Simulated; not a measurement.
**Ag2S: pressure series**

The reference is Ag₂S (space group Cmcm, No. 63; a = 4.653 Å, b = 6.935 Å, c = 7.209 Å; a cell from a computed database, its experimental status unchecked).

Cell and atoms are relaxed at each pressure.

Method: PBEsol (plane waves to 420 eV, PAW, scalar-relativistic without spin-orbit coupling), earlier PAW set.

Notes on the quantities. enthalpy: H = E + PV relative to the base's energy.

| variant | band gap | enthalpy | volume per atom |
|---|---|---|---|
| base | 0.95 eV | – | 19.39 Å³ |
| pressure −2 GPa | 0.57 eV | -0.26 eV/atom | 22.16 Å³ |
| pressure −1 GPa | 0.74 eV | -0.13 eV/atom | 21.03 Å³ |
| pressure 0.9 GPa | 0.71 eV | +0.11 eV/atom | 18.72 Å³ |
| pressure 2.1 GPa | 0.42 eV | +0.24 eV/atom | 18.05 Å³ |
| pressure 4.5 GPa | zero | +0.51 eV/atom | 16.96 Å³ |
| pressure 9 GPa | zero | +0.97 eV/atom | 16.02 Å³ |
| pressure 15 GPa | zero | +1.55 eV/atom | 15.27 Å³ |
| pressure 22.5 GPa | zero | +2.25 eV/atom | 14.58 Å³ |
| pressure 30 GPa | zero | +2.92 eV/atom | 14.04 Å³ |

The mesh was chosen for an insulator and is coarse for the gapless case. From pressure 4.5 GPa on, the axis ratios lie over 15 % from the base's, so the cell there is far from its starting form. Load acts through the strain it causes; cell and atoms are relaxed under it. Whether these cells are dynamically stable was not tested. No other phases were tried under pressure. The base started in Cm and relaxed to Cmcm at this level. All final runs are without spin polarisation. This is not the structure that Ag2S has at room temperature and ambient pressure. The zero gap of Ag2S at 4.5 GPa and above can be the functional's error rather than a property of the material.

The program is a code for electronic structure.
